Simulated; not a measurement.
We look at the formation energy of BP (NiAs type, P6₃/mmc) from the elements. Reaction: B (R-3m) + P (black phosphorus) → BP (NiAs type). A negative value means that the right-hand side lies lower. The value is per atom of the solid.

BP (NiAs type, P6₃/mmc), 4 atoms in the cell; this is a structure built by hand that this text hasn't matched to a measured one, k-point mesh 12×12×8 on the run's own vectors.
```yaml
crystal:
  lattice:
    - [3.02722, 0.00000, 0.00000]
    - [-1.51361, 2.62165, 0.00000]
    - [0.00000, 0.00000, 5.01627]
  atoms:
    - { symbol: B, position: [0.00000, 0.00000, 0.00000] }
    - { symbol: B, position: [0.00000, 0.00000, 0.50000] }
    - { symbol: P, position: [0.33333, 0.66667, 0.25000] }
    - { symbol: P, position: [0.66667, 0.33333, 0.75000] }
```

B (R-3m), 12 atoms in the cell, k-point mesh 8×8×8 on the run's own vectors. Conventional cell: a = 4.861 Å, b = 4.861 Å, c = 12.462 Å, α = 90.00°, β = 90.00°, γ = 120.00°.

P (black phosphorus, Cmce), 4 atoms in the cell, k-point mesh 10×8×10 on the run's own vectors. Conventional cell: a = 3.3227 Å, b = 10.1944 Å, c = 4.1607 Å, α = 90.00°, β = 90.00°, γ = 90.00°.

Plane-wave PAW calculations with the program, its default PAW set, cutoff 420 eV, 500 eV for r2SCAN. The structures are at rest with PBE+D3(BJ); other levels are single points on them. Neutral cells; Fermi-Dirac smearing of at most 0.05 eV in the solids, energies taken to zero width. The lattices are those relaxed with PBE+D3(BJ), so at other levels the solids can be strained, which adds to the spread. A dispersion term (D3(BJ), or D4 for r2SCAN) was computed beside these levels and is taken off wherever the name lacks it. No zero-point or thermal terms. No structure search was made; lower ones may exist.

Estimate the value that PBE+D3(BJ) returns for this input.

0.68 eV/atom, for B (R-3m) + P (black phosphorus) → BP (NiAs type).

What do the other levels give, and how wide is the spread?


```tsv
Method	value (eV/atom)	less PBE+D3(BJ)
PBE	0.75	0.07
r2SCAN	0.84	0.16
```

The levels shown span 0.16 eV/atom, from PBE+D3(BJ) (0.68) to r2SCAN (0.84).
